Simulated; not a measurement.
**Ti3AlC (1 1 0) on alpha cristobalite (1 0 0) (film strained to the substrate, started from cuts of the bulks and a machine-learned relaxation)**

A periodic stack without vacuum, Ti3AlC (1 1 0) on alpha cristobalite (1 0 0) (film strained to the substrate, started from cuts of the bulks and a machine-learned relaxation): substrate slab Si24O48, film Ti33Al9C9, surface cells [[0, -1], [2, -1]] and [[1, -1], [3, 0]], film strained by -1.9 and -0.7 %, outermost planes O/O and Ti/Ti as cut, which need not be the usual terminations and can put a slab off its formula.

The start was prepared with a machine-learned potential, and the result is one local minimum, with the in-plane cell held and forces under 0.04 eV/Å; the film can end far from its bulk form.

All values below come from PBE (plane waves to 420 eV, PAW). Spin–orbit coupling is left out; the runs are not spin-polarised; PBE gaps are too small against experiment. Its k-point mesh 5×3×1, Fermi–Dirac width 0.05 eV.

interface area: 72.2 Å²
period: 26.10 Å
gaps between the outermost planes at the two interfaces: 1.19 and 1.32 Å
Si–Ti contacts across the interfaces within 1.22 times the sum of covalent radii: 14, mean 2.92 Å
O–Ti contacts across the interfaces within 1.22 times the sum of covalent radii: 13, mean 2.14 Å

```
CELL_PARAMETERS angstrom
      7.09802     0.00279     0.10762
      7.10122    10.15752    -0.39600
     -0.78042    -0.47209    26.14844
ATOMIC_POSITIONS crystal
  Si 0.23218 0.02250 0.16959
  Si 0.69435 0.53467 0.16645
  Si 0.47190 0.28225 0.06025
  Si 0.87919 0.79899 0.05111
  Si 0.18497 0.28380 0.14588
  Si 0.73602 0.76647 0.15843
  Si 0.92289 0.03609 0.07926
  Si 0.41728 0.55270 0.07109
  O  0.12232 0.99400 0.12029
  O  0.50186 0.59315 0.12186
  O  0.26846 0.13669 0.15888
  O  0.78660 0.62743 0.17448
  O  0.26026 0.28040 0.08671
  O  0.77750 0.75712 0.09715
  O  0.90534 0.38354 0.15030
  O  0.47728 0.88553 0.17804
  O  0.85529 0.93181 0.07783
  O  0.40059 0.43176 0.08061
  O  0.01297 0.04173 0.02194
  O  0.56934 0.52455 0.01897
  O  0.70066 0.18436 0.09515
  O  0.17349 0.67982 0.04986
  O  0.30320 0.33228 0.18660
  O  0.91468 0.78881 0.18901
  Si 0.17512 0.06109 0.35961
  Si 0.68702 0.56235 0.36323
  Si 0.36960 0.33984 0.24576
  Si 0.92708 0.82746 0.24893
  Si 0.18474 0.30624 0.34324
  Si 0.67410 0.81274 0.34058
  Si 0.88258 0.09482 0.26298
  Si 0.40046 0.57782 0.26618
  O  0.96594 0.10064 0.32109
  O  0.52220 0.55958 0.32078
  O  0.25099 0.16204 0.35626
  O  0.75010 0.66647 0.35326
  O  0.22018 0.31025 0.28220
  O  0.76387 0.80503 0.28310
  O  0.92213 0.41527 0.36303
  O  0.39576 0.91225 0.34396
  O  0.83613 0.98083 0.25731
  O  0.29986 0.48816 0.26143
  O  0.07612 0.06585 0.22156
  O  0.58367 0.53390 0.21986
  O  0.64383 0.23557 0.25379
  O  0.19300 0.73365 0.26585
  O  0.35613 0.33578 0.37294
  O  0.79178 0.86456 0.38014
  Si 0.09630 0.13342 0.56719
  Si 0.65176 0.57964 0.55656
  Si 0.40869 0.35533 0.43202
  Si 0.85430 0.87292 0.43946
  Si 0.15134 0.36661 0.52465
  Si 0.61716 0.86255 0.53273
  Si 0.88670 0.11643 0.45847
  Si 0.36320 0.62166 0.45731
  O  0.93798 0.14041 0.51757
  O  0.43441 0.62559 0.51660
  O  0.17186 0.24156 0.55223
  O  0.62795 0.73848 0.56064
  O  0.27764 0.31419 0.46865
  O  0.68809 0.84780 0.47309
  O  0.88968 0.49266 0.51755
  O  0.34592 0.97776 0.54605
  O  0.80353 0.01655 0.45654
  O  0.31786 0.50731 0.44679
  O  0.10323 0.06024 0.41874
  O  0.56095 0.60037 0.41924
  O  0.68264 0.26018 0.44005
  O  0.12245 0.76229 0.44890
  O  0.30064 0.39162 0.56631
  O  0.79580 0.87511 0.56819
  Ti 0.05538 0.49233 0.68706
  Ti 0.07983 0.81660 0.68439
  Ti 0.05730 0.15475 0.66795
  Ti 0.81675 0.75175 0.62619
  Ti 0.85602 0.98898 0.61394
  Ti 0.77241 0.41947 0.63188
  Ti 0.30251 0.52342 0.61542
  Ti 0.31342 0.90133 0.61664
  Ti 0.32979 0.26145 0.62240
  Al 0.56074 0.32883 0.68535
  Al 0.57156 0.66195 0.68197
  Al 0.55830 0.99382 0.68221
  C  0.07791 0.64963 0.67623
  C  0.06403 0.98643 0.67445
  C  0.07205 0.31856 0.67493
  Ti 0.55014 0.34466 0.79570
  Ti 0.56277 0.67472 0.79327
  Ti 0.56774 0.00622 0.79422
  Ti 0.31874 0.58146 0.73539
  Ti 0.31280 0.92170 0.73381
  Ti 0.30555 0.24511 0.73622
  Ti 0.81877 0.40491 0.73627
  Ti 0.82725 0.74944 0.73865
  Ti 0.80848 0.08605 0.73250
  Al 0.05814 0.17161 0.79199
  Al 0.05828 0.50879 0.79419
  Al 0.06359 0.84318 0.79344
  C  0.55782 0.50942 0.79331
  C  0.55414 0.84389 0.79293
  C  0.55826 0.17541 0.79190
  Ti 0.03444 0.19881 0.90371
  Ti 0.04393 0.52890 0.90438
  Ti 0.03743 0.86307 0.90242
  Ti 0.80997 0.42897 0.84827
  Ti 0.80559 0.76808 0.84991
  Ti 0.80309 0.10391 0.84923
  Ti 0.30495 0.26225 0.85060
  Ti 0.30133 0.60436 0.85098
  Ti 0.30476 0.93774 0.85223
  Al 0.53922 0.03261 0.90990
  Al 0.53794 0.36504 0.90851
  Al 0.53934 0.69571 0.90752
  C  0.04590 0.36249 0.90793
  C  0.04644 0.69521 0.91026
  C  0.03759 0.03061 0.90778
  Ti 0.28258 0.28595 0.96448
  Ti 0.27751 0.63168 0.96828
  Ti 0.24918 0.97034 0.96707
  Ti 0.77900 0.12883 0.96389
  Ti 0.78211 0.45814 0.96196
  Ti 0.76178 0.79628 0.95659
```
